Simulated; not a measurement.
Unnamed-code run on a sheet of PtSe2 (3 atoms in the cell): self-consistent single point

Level of theory: PBE, PAW files (plane waves; the unnamed code).

Input:

Unnamed-code input:
```yaml
crystal:
  lattice:
    - [3.619256, 0.000000, 0.000000]
    - [-1.809628, 3.134368, 0.000000]
    - [0.000000, 0.000000, 16.982038]
  atoms:
    - { symbol: Pt, position: [0.000000, 0.000000, 0.500000] }
    - { symbol: Se, position: [0.333333, 0.666667, 0.587800] }
    - { symbol: Se, position: [0.666667, 0.333333, 0.412200] }
kpoints:
  mp_grid: { grid: [9, 9, 1] }
hamiltonian:
  xc: pbe
  pseudopotentials: { paw: { folder: ./paw }, kind: paw }
scf:
  occupations: { method: gaussian, width: 0.01 Ry }
output:
  forces: true
  eigenvalues: true
  stress: true
```

Log, with long lists cut:

```
WARN the atoms were moved onto the symmetric positions of the space group found under crystal.symmetry.tolerance 1.0e-5 (fractional …
WARN basis.ecutwfc = 420 eV, the default
WARN dft: RAYON_NUM_THREADS=1 ignored (pool sized by the plan → 1); use --threads N
Pseudopotentials: kind: paw
Pseudopotential: Pt, paw, valence charge 18
Pseudopotential: Se, paw, valence charge 16
Crystal: 3 atoms, lattice volume = 192.646 Å³
Basis set: ecut = 420 eV, 3705 PW (Γ), exchange–correlation on 50×50×240 points (8 copies of the dense FFT grid, shifted against one another)
Bands: 30, of which v1, the nominal top of the filled ones, is band 25 counted from 1 (24 counted from 0)
Symmetry: 12 space group operations
Space group: P-3m1 (ITA 164), of the structure as read, at distance tolerance 5.8e-5 Å
k-points: 12 of 81
Initial density: superposition of atomic densities (neutral atoms: chi_scale 0, normalization atom)
Initial wavefunctions: pseudopotential atomic-orbital guess
Eigensolver: davidson
Functional: x = pbe(κ = 0.804, μ = 0.2195149727645171), c = pbe(β = 0.06672455060314922)
SCF iter   1: F=—  HF=-23464.641487 eV  |F-HF|=—  |Δ(HF+E_count)|=         —  Δρ=4.58e-2  dr2=4.39e0  ethr=3.10e-3  ⟨swp⟩=6.8  Hψ=1581  notcnv=0
all-band conjugate gradients solve this SCF's bands
preconditioner: auto → Resta (q_TF=auto, 2.179 Å⁻¹)
SCF iter   2: F=—  HF=-23464.206641 eV  |F-HF|=—  |Δ(HF+E_count)|=   4.35e-1  Δρ=2.22e-2  dr2=2.05e0  ethr=3.10e-3  ⟨swp⟩=3.0  Hψ=842  notcnv=0  defer=12
SCF iter   3: F=—  HF=-23463.867737 eV  |F-HF|=—  |Δ(HF+E_count)|=   3.39e-1  Δρ=1.05e-2  dr2=9.75e-2  ethr=3.10e-3  ⟨swp⟩=2.1  Hψ=544  notcnv=0  defer=7
SCF iter   4: F=—  HF=-23463.854185 eV  |F-HF|=—  |Δ(HF+E_count)|=   1.36e-2  Δρ=1.14e-3  dr2=3.59e-3  ethr=1.95e-4  ⟨swp⟩=2.1  Hψ=505  notcnv=0  defer=7
SCF iter   5: F=—  HF=-23463.853863 eV  |F-HF|=—  |Δ(HF+E_count)|=   3.23e-4  Δρ=3.25e-4  dr2=2.03e-4  ethr=7.18e-6  ⟨swp⟩=2.0  Hψ=599  notcnv=0  defer=7
SCF iter   6: F=—  HF=-23463.853929 eV  |F-HF|=—  |Δ(HF+E_count)|=   6.67e-5  Δρ=1.27e-4  dr2=3.32e-5  ethr=4.07e-7  ⟨swp⟩=2.0  Hψ=601  notcnv=0  defer=7
SCF iter   7: F=—  HF=-23463.853969 eV  |F-HF|=—  |Δ(HF+E_count)|=   3.99e-5  Δρ=2.43e-5  dr2=1.37e-6  ethr=6.65e-8  ⟨swp⟩=3.0  Hψ=608  notcnv=0  defer=7
SCF iter   8: F=—  HF=-23463.853971 eV  |F-HF|=—  |Δ(HF+E_count)|=   1.49e-6  Δρ=7.59e-6  dr2=1.60e-7  ethr=2.74e-9  ⟨swp⟩=2.0  Hψ=485  notcnv=0  defer=7
SCF iter   9: F=-23463.853971 eV  HF=-23463.853971 eV  |F-HF|=2.68e-9  |Δ(HF+E_count)|=   6.06e-8  Δρ=8.74e-7  dr2=9.03e-10  ethr=2.00e-10  ⟨swp⟩=10.2  Hψ=1707  notcnv=0
SCF 1 converged in 9 iterations: F = -23463.853971 eV  dr2 = 9.03e-10
SCF converged after 9 iterations
Free energy (F): -23463.853971 eV
Harris-Foulkes:  -23463.853971 eV  (|F-HF|=2.68e-9)
Internal energy: -23463.853970 eV  (E = F + TS)
E sigma→0 (E₀):  -23463.853970 eV
Entropy (-TS):   -0.000001 eV (-0.000 meV/atom)
Fermi energy:    0.684573 eV
--- Per-component energies (eV) ---
  E_band       = -1561.751986
  E_kinetic    = 813.826793
  E_local      = -37776.218233  (includes V_loc(G=0)·N_el)
  E_nonlocal   = -504.275668
  E_hartree    = 18524.930400
  E_xc         = -400.817915
  E_vxc        = -449.809189  (∫ρ·V_xc dr)
  E_paw        = -13744.491086  (= ΣΔE_a)
  E_vpaw       = -695.135529  (= ΣTr[D̂ρ^β])
  E_aug_tail   = 0.000378  (compensation charges beyond the density's cutoff)
  E_ewald      = 9623.191361
  E_smearing   = -0.000001  (= −TS)
  E_closure    = -0.000000  (closes the sum)
  Σ components = -23463.853971   (vs F -23463.853971, Δ=0.00e0)
--- Forces (eV/Å), atoms counted from 1 ---
  atom   1  Pt     0.00000000     0.00000000     0.00000000
  atom   2  Se    -0.00000000    -0.00000000    -1.16183089
  atom   3  Se     0.00000000     0.00000000     1.16183089
  max |Σ_I F_I| component: 2.22e-16 eV/Å
--- Stress (GPa, compression-positive) ---
       -0.017487       0.000000       0.000000
        0.000000      -0.017487       0.000000
        0.000000      -0.000000      -2.881536
  P = ⅓ Tr σ = -0.9722 GPa (-9.722 kbar)
  The stress holds the Pulay correction. Without it, at fixed plane waves, as pw.x and ABINIT print it: P = -0.9840 GPa
--- Band table (eV; the first three rows and the last of 12) ---
  k-point 0: bands = ["-98.4381", "-52.6364", "-52.5198", "-52.5198", "-47.4076", "-47.4076", "-47.4067", "-47.4067", "-47.3924", "-47.3924", "-47.3909", "-47.3909", "-47.3859", "-47.3855", "-13.7834", "-12.5371", "-5.2593", "-4.4698", "-4.4698", [...]
  k-point 1: bands = ["-98.4380", "-52.6363", "-52.5215", "-52.5203", "-47.4075", "-47.4075", "-47.4068", "-47.4066", "-47.3923", "-47.3922", "-47.3911", "-47.3909", "-47.3858", "-47.3854", "-13.6517", "-12.5072", "-5.1051", "-4.5717", "-4.4104", [...]
  k-point 2: bands = ["-98.4380", "-52.6360", "-52.5257", "-52.5214", "-47.4072", "-47.4071", "-47.4070", "-47.4064", "-47.3922", "-47.3919", "-47.3916", "-47.3910", "-47.3856", "-47.3853", "-13.2894", "-12.4300", "-4.8268", "-4.5896", "-4.3038", [...]
  k-point 11: bands = ["-98.4378", "-52.6351", "-52.5300", "-52.5300", "-47.4069", "-47.4067", "-47.4067", "-47.4060", "-47.3926", "-47.3915", "-47.3915", "-47.3911", "-47.3850", "-47.3850", "-12.2044", "-12.2044", "-5.0405", "-4.6834", "-4.6834", [...]
```

The run converged in 9 iterations.

The starting cell was generated: these elements placed on a structure prototype, without a prior relaxation; it need not be a known phase or ordering of this composition. Its lattice was rescaled in the plane by a random factor within 2.5 % of one. Spin-orbit coupling is off. Forces in this geometry exceed 1 eV/Å.
